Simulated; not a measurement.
**Cubic perovskite BaZrO3: properties by level of theory**

Reference values: lattice constant a 4.191 Å (measured, temperature not stated, no zero-point or thermal correction; as tabulated in Evaestov et al. (2010), arXiv:1010.1170); bulk modulus 189 GPa (measured, temperature not stated, not corrected to a static lattice; as tabulated in Sepliarsky et al. (2023), arXiv:2212.03924); band gap 5.3 eV (measured, temperature not stated, no zero-point or thermal correction, first of three measured values (5.3, 4.86, 4.8); as tabulated in Lindman et al. (2015), arXiv:1503.06612).

```json
[
 {"level (code)": "PBE", "equilibrium lattice constant a (Å)": "4.227", "bulk modulus B0 (GPa)": "150", "band gap (eV)": "3.24"},
 {"level (code)": "r²SCAN", "equilibrium lattice constant a (Å)": "4.205", "bulk modulus B0 (GPa)": "163", "band gap (eV)": "?"},
 {"level (code)": "HSE06", "equilibrium lattice constant a (Å)": "4.192", "bulk modulus B0 (GPa)": "165", "band gap (eV)": "4.72"},
 {"level (code)": "Hartree–Fock", "equilibrium lattice constant a (Å)": "4.230", "bulk modulus B0 (GPa)": "171", "band gap (eV)": "13.24"}
]
```

Q: Complete the blanks.

A: 
- r²SCAN, band gap (eV): 3.76

Differences from the reference values (errors of the level alone only where the reference is corrected to a static lattice):

| level | lattice constant a (%) | bulk modulus (%) | band gap (eV) |
|---|---|---|---|
| PBE | +0.86 | -21 | -2.06 |
| r²SCAN | +0.33 | -13.8 | -1.54 |
| HSE06 | +0.02 | -12.7 | -0.58 |
| Hartree–Fock | +0.93 | -9.5 | +7.94 |

Nearest: lattice constant a, not ranked (reference at room or unstated temperature); bulk modulus, not ranked (reference at room or unstated temperature; measured values for BaZrO3 scatter widely, some well below 189 GPa, so these differences don't show how far each level is off); band gap, HSE06.

Computed values are for a static lattice. Levels without +SOC have no spin–orbit coupling; where heavier elements are present it shifts gaps, mostly down, and can invert bands. Band gaps are at the measured cell (a = 4.191 Å); lattice constants and bulk moduli are from each level's own equation of state. Cutoffs and k meshes differ between the levels. The program's density-functional and Hartree–Fock values are scalar-relativistic unless marked +SOC, with PAW data made under PBE.

The program's density-functional and Hartree–Fock values are scalar-relativistic unless marked +SOC, with PAW data made under PBE.

Differences are worked out from the printed values.

The computed numbers hold no vibrational or temperature effects.
